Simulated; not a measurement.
## Alloy series in NbN

The parent structure is NbN in the rock salt structure (space group Fm-3m, No. 225; a = 4.380 Å).

The other end (x = 1) is VN in the rock salt structure (space group Fm-3m, No. 225): 8.45 Å³/atom, gap zero.

V replaces a fraction x of Nb; each row is one arrangement (x, atoms in the cell, starting space group or random), fully relaxed.

Level of theory: PBEsol (plane waves to 420 eV, PAW, no spin-orbit coupling).

Notes on the quantities. mixing energy: to 0.01 eV only: unlike meshes or grids; deviation of the volume from the linear: Vegard-type) interpolation.

```json
[
 {"change": "base", "mixing energy": "–", "density": "8.45 g/cm³", "deviation of the volume from the linear": "–"},
 {"change": "x(V) = 0.25, 8 atoms, Pm-3m", "mixing energy": "+0.03 eV/atom", "density": "7.92 g/cm³", "deviation of the volume from the linear": "+1.1 %"},
 {"change": "x(V) = 0.333, 6 atoms, Immm", "mixing energy": "+0.02 eV/atom", "density": "7.79 g/cm³", "deviation of the volume from the linear": "…"},
 {"change": "x(V) = 0.5, 8 atoms, Pmmn", "mixing energy": "+0.02 eV/atom", "density": "7.49 g/cm³", "deviation of the volume from the linear": "…"},
 {"change": "x(V) = 0.667, 6 atoms, I4/mmm", "mixing energy": "+0.04 eV/atom", "density": "7.08 g/cm³", "deviation of the volume from the linear": "+1.4 %"},
 {"change": "x(V) = 0.75, 8 atoms, Pm-3m", "mixing energy": "+0.04 eV/atom", "density": "6.91 g/cm³", "deviation of the volume from the linear": "…"},
 {"change": "x(V) = 0.75, 8 atoms, I4/mmm", "mixing energy": "+0.03 eV/atom", "density": "6.93 g/cm³", "deviation of the volume from the linear": "+0.9 %"}
]
```

### Question
What belongs in the blanks?

### Answer

- x(V) = 0.333, 6 atoms, Immm, deviation of the volume from the linear: +0.8 %
- x(V) = 0.5, 8 atoms, Pmmn, deviation of the volume from the linear: +0.5 %
- x(V) = 0.75, 8 atoms, Pm-3m, deviation of the volume from the linear: +1.2 %

Other magnetic orders, which the real material may have, were not ruled out. These are small ordered cells, not random alloys; other orderings at the same x differ. Whether these cells are dynamically stable was not tested. Starting moments died away, wholly or in part, for Nb → V, x(V) = 0.5, 8 atoms, Pmmn, x(V) = 0.667, 6 atoms, I4/mmm and x(V) = 0.75, 8 atoms, Pm-3m and more; another magnetic solution may exist. Spin-polarised in the final run: Nb3VN4 and Nb2VN3; the other runs are not.

The program is a first-principles code.
